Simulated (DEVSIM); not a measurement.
## abrupt In0.49Ga0.51P p-n junction

System: abrupt In0.49Ga0.51P p-n junction, at 250 K.

| layer (left to right) | material | thickness (μm) | Nd (cm⁻³) | Na (cm⁻³) | τn (s) | τp (s) |
|---|---|---|---|---|---|---|
| 1 | In0.49Ga0.51P | 0.440 | - | 3.7e17 | 3.9e-10 | 3.9e-10 |
| 2 | In0.49Ga0.51P | 13.0 | 1.9e16 | - | 3.9e-10 | 3.9e-10 |

Left contact: ohmic. Right contact: ohmic. Voltage is applied to the left contact. Recombination: SRH at mid-gap. Mobility is constant in doping.

Constants are typed, rounded textbook-type inputs, not results; the design itself was drawn at random and stands for no fabricated device. Values at 300 K; Nc and Nv go as T^1.5, mobilities as T to minus their exponent, the gap by Varshni's rule with the affinity fixed.

| parameter | In0.49Ga0.51P |
|---|---|
| gap (eV) | 1.89 |
| affinity (eV) | 4 |
| permittivity | 11.8 |
| Nc (cm⁻³) | 9e17 |
| Nv (cm⁻³) | 1.3e19 |
| μn (cm²/Vs) | 1500 |
| μp (cm²/Vs) | 80 |
| T exponent of μn | 1.66 |
| T exponent of μp | 2 |
| Varshni α (eV/K) | 0.0005 |
| Varshni β (K) | 250 |

Model (solved in DEVSIM): 1D drift-diffusion, Boltzmann statistics, complete ionisation; no tunnelling, impact ionisation, image-force lowering or self-heating.

The potential step across the device at zero bias is 1.761 V and the largest field in the device at zero bias is 98000 V/cm. The dark forward voltage at 1 A/cm² is 1.551 V and the dark forward voltage at 100 A/cm² comes out as 1.691 V.

Dark forward current:

(V (V), J (A/cm²)): (0.25, 1.1e-14); (0.35, 1.1e-13); (0.45, 1.2e-12); (0.55, 1.3e-11); (0.65, 1.4e-10); (0.75, 1.5e-9); (0.85, 1.6e-8); (0.95, 1.7e-7); (1.05, 1.9e-6); (1.15, 2.1e-5); (1.25, 0.00024); (1.35, 0.0029); (1.45, 0.041); (1.55, 0.95); (1.65, 36); (1.75, 270); (1.85, 660); (1.95, 1100); (2.05, 1600); (2.15, 2000)

Small-signal capacitance in reverse bias (quasi-static):

```csv
V (V),C (nF/cm²)
-0.2,28.1
-0.5,26.1
-1,23.6
-1.5,21.7
-2,20.2
-3,17.9
-4,16.3
-5,15.0
-6.5,13.6
-8,12.5
-10,11.4
```
